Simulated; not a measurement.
Consider a 24-atom cell of (Hf,Y)(O,F)O started in the polar orthorhombic (Pca2_1) structure, site fractions Hf 0.125, Y 0.875, O 0.125, F 0.875, short-range order -0.14 among the nearest mixed sites of the first mixed sublattice (0 is random, a negative value favours unlike neighbours), space group P1 at the end. Its start:

```
CELL_PARAMETERS angstrom
     -0.06522     5.50584     5.54143
      0.06996    -5.36229     5.39828
      5.59777    -5.50461    -0.06902
ATOMIC_POSITIONS crystal
  Hf 0.27898 0.97085 0.00502
  Y  0.78407 0.45866 0.02190
  Y  0.21011 0.51133 0.98334
  Y  0.71260 0.02224 0.98489
  Y  0.75316 0.98382 0.47694
  Y  0.26009 0.49108 0.47194
  Y  0.74413 0.49387 0.53419
  Y  0.23364 0.00174 0.52592
  F  0.40517 0.96488 0.37170
  F  0.89770 0.51286 0.33907
  F  0.22825 0.65172 0.64251
  F  0.70262 0.15238 0.62660
  F  0.55291 0.35202 0.14547
  F  0.04587 0.85279 0.12832
  O  0.10472 0.26106 0.87275
  F  0.59173 0.79240 0.85642
  O  0.85485 0.63707 0.74496
  O  0.34917 0.13296 0.75387
  O  0.89045 0.09306 0.26313
  O  0.38484 0.61698 0.24666
  O  0.10879 0.89185 0.76464
  O  0.60897 0.38103 0.75695
  O  0.61049 0.87212 0.23022
  O  0.13870 0.35323 0.25257
```

The mixing enthalpy is taken against the end members in the polar orthorhombic (Pca2_1) type (which need not be the stable form of every end member), relaxed in the same cell and mesh.

Values marked by level come from PBE (plane waves to 420 eV, PAW); PBE with spin-orbit coupling (plane waves to 420 eV, PAW); HSE06 (plane waves to 420 eV, PAW). Geometries and values that name no level are of the first. Values not marked SOC have no spin–orbit coupling; PBE gaps are too small against experiment. Its k-point mesh 4×4×4, Fermi–Dirac width 0.01 eV. HSE06 ran on meshes of its own (3×3×3); its edges and gaps are taken over the mesh and over extra points off it, mostly where PBE has its edges.

| end member | weight | volume per atom (Å³) |
|---|---|---|
| HfO2 | 0.125 | 11.41 |
| YFO | 0.875 | 14.07 |

Question: Predict the alloy's volume, bond lengths, mixing enthalpy and gap.

Answer: 
- volume per atom: 13.68 Å³
- O–Y bonds (within 1.22 times the sum of covalent radii): 2.277 Å on average, from 2.187 to 2.441 (30)
- F–Y bonds (within 1.22 times the sum of covalent radii): 2.368 Å on average, from 2.256 to 2.458 (19)
- Hf–O bonds (within 1.22 times the sum of covalent radii): 2.111 Å on average, from 2.020 to 2.231 (5)
- F–Hf bonds (within 1.22 times the sum of covalent radii): 2.494 Å on average, from 2.466 to 2.522 (2)
- mixing enthalpy per site of the first mixed sublattice: 53 meV
- departure of the mean lattice parameter from Vegard's line: under 0.15 %, inside the noise of the relaxations
- PBE gap over the mesh and listed points off it: 4.91 eV
- HSE06 gap (3×3×3 mesh): 6.49 eV
- PBE+SOC gap over the mesh and listed points off it: 4.91 eV
